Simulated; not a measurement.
## MgTe: response to strain

Consider MgTe in the zinc blende structure (space group F-43m, No. 216; a = 6.509 Å). Axes: x, y, z lie along the cube axes.

Strains are applied to the cell and any free atomic positions relax.

The values are results of PBE (PAW, scalar-relativistic without spin-orbit coupling), not measurements.

Candidates:
(a) uniaxial strain ε_zz = +2.00 %
(b) uniaxial strain ε_zz = −1.50 %
(c) uniaxial strain ε_zz = +1.50 %
(d) uniaxial strain ε_zz = +0.50 %
(e) uniaxial strain ε_zz = −0.50 %

Before the change:

Band gap: 2.33 eV

### Question
Order them by band gap, lowest first.

### Answer
(a) uniaxial strain ε_zz = +2.00 % (2.22 eV), (c) uniaxial strain ε_zz = +1.50 % (2.25 eV), (d) uniaxial strain ε_zz = +0.50 % (2.30 eV), (e) uniaxial strain ε_zz = −0.50 % (2.34 eV), (b) uniaxial strain ε_zz = −1.50 % (2.37 eV)

With Te present, leaving out spin-orbit coupling can change the band edges. Whether these cells are dynamically stable was not tested.
